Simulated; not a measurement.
Take an 8-atom supercell of MgO in the rock salt structure (space group Fm-3m, No. 225) at its relaxed geometry as the base.

```
MgO
1.0
   -4.20758     0.00000     0.00000
    0.00000     0.00000     4.20758
    0.00000     4.20758     0.00000
O Mg
4 4
Direct
  0.00000   0.00000   0.00000
  0.50000   0.00000   0.50000
  0.50000   0.50000   0.00000
  0.00000   0.50000   0.50000
  0.50000   0.50000   0.50000
  0.00000   0.50000   0.00000
  0.00000   0.00000   0.50000
  0.50000   0.00000   0.00000
```

Computed with plane-wave PAW DFT at the r2SCAN level (unnamed code 500 eV), no spin-orbit coupling, earlier PAW set.

Modification: a neutral O interstitial (started 1.64 Å from the nearest host atom), atoms relaxed at fixed cell, starting from a slightly rattled geometry.

### Question
How does this affect the final site of the added atom?

### Answer
The added O pairs with a host O at 1.38 Å, forming a peroxide-like O–O dumbbell that shares the host O's site. Around the added atom are also 6 Mg at 1.80–2.57 Å.

### Question
Predict the new largest displacement of a host atom from its site in the perfect cell.

### Answer
The largest displacement of a host atom from its site in the perfect cell comes out as 0.68 Å.

In so small a cell the defect repeats every few ångströms: this is an ordered compound, not a dilute defect. Seeded moments were not kept for O interstitial (started 1.64 Å from the nearest host atom). The defect cell is spin-polarised and ends with 0.0 μB.
